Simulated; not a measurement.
Input:

```
CELL_PARAMETERS angstrom
      4.12190     0.00000     0.00000
      0.00000     4.12190     0.00000
      0.00000     0.00000     4.12190
ATOMIC_POSITIONS crystal
  Ba 0.50000 0.50000 0.50000
  Sn 0.00000 0.00000 0.00000
  O  0.00000 0.50000 0.00000
  O  0.50000 0.00000 0.00000
  O  0.00000 0.00000 0.50000
```

Calculation: PBEsol with spin-orbit coupling, rigid bands (plane waves, PAW). Cell: cell and atoms relaxed with PBEsol.

Question: What conductivity effective mass do dilute holes have at 300 K?

Answer: 1.92 mₑ.

Question: What conductivity effective mass do dilute electrons have at 300 K?

Answer: 0.170 mₑ.

Question: And the band gap?

Answer: 0.86 eV at this level; semilocal functionals usually fall short of the measured gap.

Rigid bands, one relaxation time for all states, no polarons.
